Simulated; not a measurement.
CdS (F-43m): band-edge transport data

Given:

```
CELL_PARAMETERS angstrom
      0.00000     2.91216     2.91216
      2.91216     0.00000     2.91216
      2.91216     2.91216     0.00000
ATOMIC_POSITIONS crystal
  Cd 0.00000 0.00000 0.00000
  S  0.25000 0.25000 0.25000
```

Computed with r2SCAN, rigid bands (plane waves, PAW, scalar-relativistic). Condition of this run: functional r2SCAN on the same cell. Geometry: cell and atoms relaxed with PBEsol.

```json
{
 "band_gap": "1.61 eV",
 "electron conductivity mass (300 K, dilute)": "0.168 mₑ",
 "hole conductivity mass (300 K, dilute)": "0.85 mₑ",
 "effective density of states N_c (300 K)": "1.6e18 cm⁻³",
 "effective density of states N_v (300 K)": "8.8e19 cm⁻³",
 "density_of_states_mass_electrons": "0.162 mₑ",
 "density_of_states_mass_holes": "2.3 mₑ",
 "Seebeck coefficient, n-type 1e19 cm⁻³, 300 K": "-99 μV/K",
 "best n-type power factor at 300 K for τ = 10 fs (best axis; densities from 1e16 to 1e21 cm⁻³ tried, whether or not they can be reached)": "1.53 μW/(cm·K²) at 1e19 cm⁻³",
 "Seebeck coefficient, p-type 1e19 cm⁻³, 300 K": "401 μV/K",
 "best p-type power factor at 300 K for τ = 10 fs (best axis; densities from 1e16 to 1e21 cm⁻³ tried, whether or not they can be reached)": "16.9 μW/(cm·K²) at 3e20 cm⁻³"
}
```

Rigid bands; masses and Seebeck coefficients take one relaxation time τ for all states and one kind of carrier; polarons and phonon drag are left out. Spin-orbit coupling is left out; where it splits the top of the valence band, N_v and the p-type Seebeck coefficient come out somewhat high without it. Geometry: cell and atoms relaxed with PBEsol.

CdS (F-43m) is not the form stable at room temperature and pressure; it is a metastable, high-pressure, high- or low-temperature or hypothetical form.
